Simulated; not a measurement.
The structure below was relaxed with the program, PBE-D3(BJ), PAW, cutoff 420 eV, without spin-orbit coupling.

```xyz
6
Lattice="4.5542 0.0000 0.0000 -2.2771 3.9441 0.0000 0.0000 0.0000 14.0159" Properties=species:S:1:pos:R:3 pbc="T T T"
I      0.0000     0.0000    14.0096
Pb     0.0000     2.6294    12.1169
I      2.2771     1.3147    10.2249
I      0.0000     0.0000     7.0016
Pb     2.2771     1.3147     5.1090
I      0.0000     2.6294     3.2170
```

### Question
Find the space group and the Wyckoff positions.

### Answer
Space group P6₃mc (No. 186); a = b = 4.5542 Å, c = 14.0159 Å, α = β = 90.00°, γ = 120.00°

```
atom  site  symmetry       x       y       z
----  ----  --------  ------  ------  ------
I       2a       3m.  0.0000  0.0000  0.4996
Pb      2b       3m.  0.6667  0.3333  0.3645
I       2b       3m.  0.3333  0.6667  0.2295
```

### Question
Describe the coordination.

### Answer
The crystal has 6 atoms in its conventional cell. Cell: a = b = 4.5542 Å, c = 14.0159 Å, α = β = 90.00°, γ = 120.00°. I1 is surrounded by 3 Pb at 3.240 Å (trigonal pyramidal). Pb has 6 I, 3 at 3.239 Å and 3 at 3.240 Å (octahedral). I2 has 3 Pb at 3.239 Å (trigonal pyramidal). (Neighbours: up to the widest gap in distance over summed covalent radii, below 1.35, at either atom; cation-cation and far metal-metal contacts left out.)

With I and Pb present, leaving out spin-orbit coupling can shift gaps and masses markedly. Semilocal Kohn–Sham gaps tend to fall short of experiment. Each relaxation kept the symmetry of its starting cell; stability was not tested.
